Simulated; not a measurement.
**NaCl, element substitutions**

The reference is NaCl in the rock salt structure (space group Fm-3m, No. 225; a = 5.602 Å).

Each row replaces one element on all its sites; cell and atoms are relaxed.

The values are results of an electronic-structure code, PBEsol, PAW, cutoff 420 eV, no spin-orbit coupling, not measurements.

```csv
case,band gap,density,shortest interatomic distance
base,5.01 eV,2.21 g/cm³,2.801 Å
Cl → I,3.60 eV,3.79 g/cm³,3.201 Å
Na → Al,zero,1.99 g/cm³,2.963 Å
Na → Li,6.35 eV,2.17 g/cm³,2.532 Å
```

With I present, leaving out spin-orbit coupling can change the band edges. No phonon test of stability was made. As relaxed here, AlCl is a hypothetical phase, not in the database extracts checked. The final runs are not spin-polarised. Gaps under 0.05 eV, about the width of the smearing, are given as zero. The zero or small gap of AlCl can change with the level of theory.
